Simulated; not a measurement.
Band offset of MgSe/AgCl (001) on MgSe by the potential line-up, from a (001) superlattice of 6 layers of MgSe and 6 of AgCl (both in the rock salt type), in-plane lattice that of MgSe; the cell holds Mg6Se6Ag6Cl6. Offsets are the edge of AgCl less that of MgSe.

Levels used, each named beside its values: PBE (plane waves to 420 eV, PAW); HSE06 (plane waves to 420 eV, PAW). Geometries and values that name no level are of the first. No spin–orbit coupling; PBE gaps are too small against experiment. Its k-point mesh 6×6×1, Fermi–Dirac width 0.01 eV. HSE06 ran on meshes of its own (5×5×4); its edges and gaps are taken over the mesh and over extra points off it, mostly where PBE has its edges.

```csv
quantity (eV),MgSe,AgCl
valence edge over the bulk's mean potential (HSE06),2.029,0.941
conduction edge over the same (HSE06),4.648,3.214
```

In the superlattice the mean electrostatic potential energy in AgCl lies +0.278 eV against that in MgSe (PBE).

Task: Work out the offsets and the type of alignment.

Result: Valence: 0.941 − (2.029) + (+0.278) = -0.81 eV. Conduction: 3.214 − (4.648) + (+0.278) = -1.16 eV. The junction is type II (staggered).
